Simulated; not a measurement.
Input:

```yaml
crystal:
  lattice:
    - [4.63693, 0.00000, 0.00000]
    - [0.00000, 6.55762, 0.00000]
    - [0.00000, 0.00000, 15.00000]
  atoms:
    - { symbol: Te, position: [0.75000, 0.46781, 0.50000] }
    - { symbol: Cd, position: [0.25000, 0.28219, 0.50000] }
```

No spin polarisation.

Computed with Kohn–Sham DFT with the r2SCAN functional, run with PAW and 500 eV plane waves, no SOC. Settings: 7×5×1 k-points, 0.05 eV Fermi–Dirac smearing. The cell is a slab with vacuum along z.

Task: What band gap does the calculation give?

Result: 1.79 eV.

Task: What gap character does the calculation give?

Result: Direct, at the in-plane zone corner k = (0.5, -0.5, 0) of the cell above (labelled U when the vacuum axis is taken as b).

Spin-orbit coupling, missing from the scalar runs, can matter with Te. No phonon test of stability was made. The cell was made from CdTe in the zinc blende structure (space group F-43m, No. 216) by this change: a free-standing slab of 1 layer (2 atoms, 2 a layer) is cut normal to [110], with 15 Å of vacuum and the in-plane cell held at bulk. The atoms were then relaxed from a flat start and stayed in one plane, as separate zigzag chains with Cd–Te bonds of 2.62 Å (2.84 Å in the bulk). Buckling out of the plane was not tried, so this is a hypothetical structure.
